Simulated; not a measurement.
H on the 1x1 (001) surface of TiAl3 (cut with top plane 2 Al), one in a 2x2 cell, energies for each (59.2 Å²). Energies are against ½ H2(g), without zero-point or thermal terms; each row is named by its start.

These are PBE (plane waves to 420 eV, PAW) values and carry that method's errors.

Set-up: 41 atoms, 8.4 Å thick at the start under the adsorbate (thin: gaps and levels are the slab's own); mesh 4x4x1; 0.1 eV smearing; dipole correction on; 16 atoms held, the rest relaxed; each run with such symmetry as its start has; no spin, no spin-orbit, no U, no dispersion correction.

A negative adsorption energy means that the adsorbate is more stable on the surface than in its reference. Heights count from the host atoms within 0.3 Å of the top one.

```
starting site                                                                           E_ads (eV)  height (Å)  nearest host atom (Å)                     bonded to  Δ work function (eV)  lateral drift (Å)
--------------------------------------------------------------------------------------  ----------  ----------  ---------------------  ----------------------------  --------------------  -----------------
hollow Al-Al-Al-Al over Ti at depth 2.0 Å                                                     0.98        1.14                Al 2.19                   4 Al (long)                  0.10                0.0
top Al                                                                                        0.02        1.74                Al 1.61                            Al                  0.29                0.0
hollow Al-Al-Al-Al over Al at depth 2.1 Å                                                     0.29        0.80                Al 2.13                   4 Al (long)                 -0.17                0.0
bridge Al-Al (span 2.7 Å)                                                                     0.03        1.22                Al 1.79                          2 Al                  0.02                0.1
```
